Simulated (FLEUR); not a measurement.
Worked example: self-consistent single point of CsGeBr3 (P1, 5 atoms in the cell) in FLEUR.

Method: PBEsol, all-electron FLAPW (FLEUR), scalar-relativistic valence.

The change in words: lattice scaled by 0.98. Reference geometry:
```
CsGeBr3
1.0
    5.53333     0.00000     0.00000
    0.00000     5.53333     0.00000
    0.00000     0.00000     5.53333
Cs Ge Br
1 1 3
Direct
  0.00177   0.00335   0.99887
  0.50376   0.48010   0.51087
  0.51306   0.52148   0.99795
  0.00450   0.51031   0.49196
  0.47691   0.98476   0.50035
```

Reference input (self-consistent single point, DFT, PBEsol, all-electron FLAPW (FLEUR), scalar-relativistic valence): Kmax = 4.2 1/bohr; GmaxXC = 12.6 1/bohr; xcFunctional = PBEs; jspins = 1; l_soc = F; mode = hist; fermiSmearingEnergy = 0.00036749 Htr; mesh (inpgen div1-3) = 3 3 3; inpgen gamma flag = false; Gmax = 12.6 1/bohr; numbands = 0; maxIterBroyd = 15. This run's input differs from it in these lines:

```diff
@@ -3,5 +3,5 @@
 &input film=f /
-10.4564782572 0.0000000000 0.0000000000
-0.0000000000 10.4564782572 0.0000000000
-0.0000000000 0.0000000000 10.4564782572
+10.2473479361 0.0000000000 0.0000000000
+0.0000000000 10.2473479361 0.0000000000
+0.0000000000 0.0000000000 10.2473479361
 1.0
@@ -47,5 +47,5 @@
          <bravaisMatrix>
-            <row-1>   10.4564782572000006     0.0000000000000000     0.0000000000000000</row-1>
-            <row-2>    0.0000000000000000    10.4564782572000006     0.0000000000000000</row-2>
-            <row-3>    0.0000000000000000     0.0000000000000000    10.4564782572000006</row-3>
+            <row-1>   10.2473479361000006     0.0000000000000000     0.0000000000000000</row-1>
+            <row-2>    0.0000000000000000    10.2473479361000006     0.0000000000000000</row-2>
+            <row-3>    0.0000000000000000     0.0000000000000000    10.2473479361000006</row-3>
          </bravaisMatrix>
```

Log, with long lists cut:

```
 Iteration:     1   Distance:       3.23978990 me/bohr^3
 Iteration:     2   Distance:       2.96323082 me/bohr^3
 Iteration:     3   Distance:       1.59442955 me/bohr^3
 Iteration:     4   Distance:       0.69716466 me/bohr^3
 Iteration:     5   Distance:       0.55742554 me/bohr^3
   [... 8 lines left out ...]
 Iteration:    14   Distance:       0.00008828 me/bohr^3
 Iteration:    15   Distance:       0.00001589 me/bohr^3
 Iteration:    16   Distance:       0.00001441 me/bohr^3
 Iteration:    17   Distance:       0.00000490 me/bohr^3
 Reset of history
 Run finished successfully
 Stop message:
   Structural relaxation: new displacements generated

[file out, last iteration]
             iter=     18
[...]
          total density-effective poten   -2.8969352036E+04
          total charge density-energy d   -5.3947001422E+02
 Updated energy parameters for spin:           1
[...]
 fermi energy and band-weighting factors:
    0.464753    0.468406

[...]
FERMIE:
          first approx. to ef    (T=0)  :   0.116734 htr   (energy of the highest occ. eigenvalue)
          number of occ. states  (T=0)  :        308
          first approx. to seigv (T=0)  : -11.233099 htr
          sum of weights of occ. states :  22.000000
          sum of semicore charge        :   0.000000 e
FERHIS:  Fermi-Energy by histogram:
          bandgap                     :   0.119980 htr
   [... lines left out ...]
          charge neutrality (T=0)     :   0.000000    (zero if the highest occ. eigenvalue is "entirely" occupied)
 Direct bandgap for spin            1 :   0.11998003515685605       Htr
 ---->    free energy=                    -17699.7500381700 htr
   [... lines left out ...]
 TOTAL FORCE FOR ATOM TYPE=  3  X= -4.990   Y= -4.904   Z= -0.021
                       FX_TOT=-0.001001 FY_TOT=-0.004689 FZ_TOT= 0.000439
 TOTAL FORCE FOR ATOM TYPE=  4  X=  0.046   Y= -5.018   Z=  5.041
                       FX_TOT=-0.001743 FY_TOT=-0.003447 FZ_TOT= 0.001228
 TOTAL FORCE FOR ATOM TYPE=  5  X=  4.887   Y= -0.156   Z= -5.120
                       FX_TOT= 0.003589 FY_TOT= 0.004896 FZ_TOT= 0.000130
```

The run converged in 17 iterations. FLEUR gives forces in its relaxation mode, with a further iteration, so its stop message speaks of a relaxation. Against the reference run the free energy falls by 4.9 meV/atom and the gap on the mesh goes from 3.213 to 3.265 eV. The 3 × 3 × 3 mesh misses the zone corner R, where cubic perovskites of this kind have their band edges, so both values lie far above the true PBEsol gap, and their rise doesn't show how that gap changes under compression.

The starting cell comes from a database of computed structures (which also holds hypothetical and non-ambient phases and stackings), without a prior relaxation at this level. Its atoms were displaced at random from the sites of space group no. 221. For this run, on top of that: lattice scaled by 0.98. Values depend on the basis (sphere radii, cutoffs, local orbitals), which need not be converged.

Cost on one core of a shared machine: roughly 8 min.
